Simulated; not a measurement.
**Evanescent states of AlP (F-43m, zinc blende, 2 atoms a cell, 20.5 Å³ an atom) along the normal of (111)**

Level of theory: r2SCAN (plane waves, PAW).

The gap is the functional's own. No spin-orbit coupling. Mid-gap values are those at the computed energy nearest the middle.

Energies count from the valence-band top; κ is the least over a 12×12 mesh across the current.

```json
[
 {"E (eV)": "0.06", "κ (1/Å)": "0.046", "where": "Γ"},
 {"E (eV)": "0.17", "κ (1/Å)": "0.078", "where": "Γ"},
 {"E (eV)": "0.28", "κ (1/Å)": "0.099", "where": "Γ"},
 {"E (eV)": "0.39", "κ (1/Å)": "0.115", "where": "Γ"},
 {"E (eV)": "0.49", "κ (1/Å)": "___", "where": "Γ"},
 {"E (eV)": "0.60", "κ (1/Å)": "___", "where": "Γ"},
 {"E (eV)": "0.71", "κ (1/Å)": "0.149", "where": "Γ"},
 {"E (eV)": "0.82", "κ (1/Å)": "___", "where": "Γ"},
 {"E (eV)": "0.94", "κ (1/Å)": "___", "where": "Γ"},
 {"E (eV)": "1.04", "κ (1/Å)": "___", "where": "Γ"},
 {"E (eV)": "1.16", "κ (1/Å)": "___", "where": "Γ"},
 {"E (eV)": "1.26", "κ (1/Å)": "___", "where": "Γ"},
 {"E (eV)": "1.38", "κ (1/Å)": "___", "where": "off Γ"},
 {"E (eV)": "1.49", "κ (1/Å)": "0.167", "where": "off Γ"},
 {"E (eV)": "1.59", "κ (1/Å)": "0.149", "where": "off Γ"},
 {"E (eV)": "1.71", "κ (1/Å)": "0.125", "where": "off Γ"},
 {"E (eV)": "1.81", "κ (1/Å)": "0.091", "where": "off Γ"}
]
```

### Question
Some entries are withheld; supply them.

### Answer

- 0.49, κ (1/Å): 0.128
- 0.60, κ (1/Å): 0.140
- 0.82, κ (1/Å): 0.158
- 0.94, κ (1/Å): 0.165
- 1.04, κ (1/Å): 0.171
- 1.16, κ (1/Å): 0.177
- 1.26, κ (1/Å): 0.181
- 1.38, κ (1/Å): 0.182
